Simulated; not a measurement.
A structure of (Hf,Ta)O(O,N) alloy cell Hf7TaNO15 (polar orthorhombic (Pca2_1) start) off equilibrium:

```xyz
24
Lattice="-0.0162 5.0497 5.0852 0.0106 -5.0392 5.0748 5.2801 -5.0584 -0.0081" Properties=species:S:1:pos:R:3 pbc="T T T"
Hf     0.1628    -3.7031     6.2938
Hf     0.1494     1.3534     6.2632
Hf     5.1009    -6.4032     3.7371
Hf     5.0932    -1.3723     3.7575
Ta     2.4431     1.3570     3.7684
Hf     2.4737    -3.6964     3.7595
Hf     2.8119    -1.3817     6.2802
Hf     2.8402    -6.3769     6.2992
O      1.9662    -4.6705     7.1011
O      1.9411     0.3473     7.0074
O      3.3696    -5.4019     4.4891
O      3.3043    -0.2338     4.4291
O      0.7378     0.3772     4.4177
O      0.7473    -4.7431     4.5519
O      4.5716    -5.4134     1.9428
O      4.5750    -5.3960     7.0036
O      3.7936    -2.7345     7.6394
O      3.8586    -2.7136     2.4500
O      1.4928     2.6485     5.0012
O      1.3576    -2.3051     5.0305
O      4.0395    -7.8027     5.0067
N      4.0448    -2.6554     5.0362
O      1.2315    -2.3705     7.5971
O      1.2015    -2.3300     2.4671
```

The numbers are results of PBE (plane waves to 420 eV, PAW), not measurements. Scalar-relativistic, without spin–orbit coupling; the runs are not spin-polarised. Its k-point mesh 4×4×4, Fermi–Dirac width 0.01 eV.

Task: What forces act on the atoms (eV/Å, in the order given), and what is the pressure?

Result: 
| atom | Fx | Fy | Fz |
|---|---|---|---|
| Hf1 | -0.018 | 0.018 | 0.191 |
| Hf2 | -0.332 | 0.255 | -0.195 |
| Hf3 | -0.018 | -0.025 | 0.234 |
| Hf4 | -0.198 | -0.369 | 0.194 |
| Ta5 | 0.132 | -0.196 | 0.219 |
| Hf6 | 0.405 | 0.351 | 0.306 |
| Hf7 | 0.041 | -0.277 | -0.130 |
| Hf8 | -0.105 | 0.040 | 0.039 |
| O9 | 0.020 | -0.071 | -0.018 |
| O10 | -0.008 | -0.030 | 0.011 |
| O11 | 0.044 | -0.075 | -0.057 |
| O12 | -0.069 | 0.295 | -0.112 |
| O13 | 0.067 | -0.017 | -0.056 |
| O14 | 0.043 | 0.060 | 0.082 |
| O15 | 0.082 | 0.096 | -0.016 |
| O16 | -0.017 | -0.043 | -0.122 |
| O17 | -0.007 | -0.140 | 0.159 |
| O18 | -0.085 | -0.052 | -0.167 |
| O19 | 0.157 | 0.088 | -0.117 |
| O20 | -0.110 | 0.095 | -0.115 |
| O21 | -0.047 | -0.049 | -0.121 |
| N22 | 0.076 | -0.168 | -0.137 |
| O23 | -0.042 | 0.072 | -0.028 |
| O24 | -0.009 | 0.139 | -0.044 |

Pressure: 2.05 GPa.
